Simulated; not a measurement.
## Na2S: biaxial strain +0.83 %, plane normal [111], relaxed out of plane

Consider Na2S in the anti-fluorite structure (space group Fm-3m, No. 225; a = 6.5679 Å). Axes: x, y, z lie along the cube axes.

Perturbation: biaxial strain +0.83 %, plane normal [111], relaxed out of plane (Cartesian); in-plane vectors clamped, the third vector and the atoms free.

Level of theory: PBE/PAW, no spin-orbit coupling. Settings: 9×9×9 k-points, 0.05 eV Fermi–Dirac smearing.

The volume per atom increases by 0.27 Å³, from 23.61 Å³ to 23.88 Å³ and the space group goes from Fm-3m (No. 225) to R-3m (No. 166). The shortest interatomic distance decreases by 0.009 Å to 2.835 Å and the energy goes up by 0.6 meV/atom. The pressure (mean of the normal stresses, compression positive) goes from zero to -0.31 GPa and the band gap falls by 0.06 eV, from 2.45 eV to 2.39 eV. The gap character remains direct at Γ and the electron mass is still 0.29 mₑ (at Γ). The valence-band top at Γ (three highest levels, from the VBM) goes from 0.00, 0.00, 0.00 eV to 0.00, -0.03, -0.03 eV and the valley order (the lowest conduction-band minima on the path, energy above the VBM, named in the base's zone) becomes Γ 2.39 eV; X along [001] 3.81 eV (base: Γ 2.45 eV; X along ⟨100⟩ 3.84 eV). The out-of-plane strain comes out as -0.51 % and the ratio −ε⊥/ε∥ amounts to 0.62. The mean in-plane stress (compression positive) is -0.5 GPa.

Effective masses come from finite differences of ±0.01 Å⁻¹. Whether these cells are dynamically stable was not tested. Labels are those of the standard path for the cell's own space group.
